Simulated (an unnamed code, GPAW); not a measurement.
An unnamed-code input for a self-consistent single point of CdPd3 (I4/mmm, 4 atoms in the cell) (DFT, LDA (PW92), plane waves, PAW files made with PBE):

Unnamed-code input:
```yaml
# CdPd3
crystal:
  lattice:
    - [-1.95519000, 1.95519000, 3.88155600]
    - [1.95519000, -1.95519000, 3.88155600]
    - [1.95519000, 1.95519000, -3.88155600]
  atoms:
    - { symbol: Cd, position: [0.00000000, 0.00000000, 0.00000000] }
    - { symbol: Pd, position: [0.75000000, 0.25000000, 0.50000000] }
    - { symbol: Pd, position: [0.25000000, 0.75000000, 0.50000000] }
    - { symbol: Pd, position: [0.50000000, 0.50000000, 0.00000000] }
basis:
  ecutwfc: 420.0 eV
kpoints:
  mp_grid: { grid: [8, 8, 8] }
hamiltonian:
  xc: lda
  pseudopotentials: { paw: { folder: ./paw }, kind: paw }
scf:
  occupations: { method: fermi_dirac, width: 0.1 eV }
output:
  forces: true
  eigenvalues: true
  stress: true
```

Write the same calculation as an input for GPAW.

One input that does it (others would too):

```python
from ase import Atoms
from ase.units import GPa
from gpaw import GPAW, PW, FermiDirac

atoms = Atoms(['Cd', 'Pd', 'Pd', 'Pd'],
              cell=[[-1.955190, 1.955190, 3.881556],
                    [1.955190, -1.955190, 3.881556],
                    [1.955190, 1.955190, -3.881556]],
              scaled_positions=[[0.000000, 0.000000, 0.000000],
                                [0.750000, 0.250000, 0.500000],
                                [0.250000, 0.750000, 0.500000],
                                [0.500000, 0.500000, 0.000000]],
              pbc=True)

calc = GPAW(mode=PW(550),
            xc='LDA',
            kpts={'size': (8, 8, 8), 'gamma': True},
            occupations=FermiDirac(0.1),
            nbands=-10,
            convergence={'forces': 0.001},
            symmetry={'symmorphic': False, 'tolerance': 0.0005},
            maxiter=150)

atoms.calc = calc

energy = atoms.get_potential_energy()
print('Energy (eV):', round(energy, 6))
forces = atoms.get_forces()
print('Forces (eV/Ang):')
print(forces.round(5))
stress = atoms.get_stress()
print('Stress (GPa, Voigt):', (stress / GPa).round(4))
```

Basis, cutoffs, solver keys and any potentials are the target program's own. This input uses DFT LDA (Perdew-Wang 92), plane waves, GPAW PAW datasets LDA (gpaw-data 1.0.1). LDA parametrisations can differ slightly between programs. Both were run: pressure 1.92 GPa in the unnamed code and 1.86 in GPAW. The unnamed code's pressure is the one without its finite-basis correction.

On the unnamed code: the starting cell comes from a database of computed structures (which also holds hypothetical and non-ambient phases and stackings), without a prior relaxation at this level. Its lattice was rescaled by a random factor within 2.5 % of one. Spin polarisation is off.

On GPAW: the starting cell comes from a database of computed structures (which also holds hypothetical and non-ambient phases and stackings), without a prior relaxation at this level. Its lattice was rescaled by a random factor within 2.5 % of one. Spin polarisation is off.
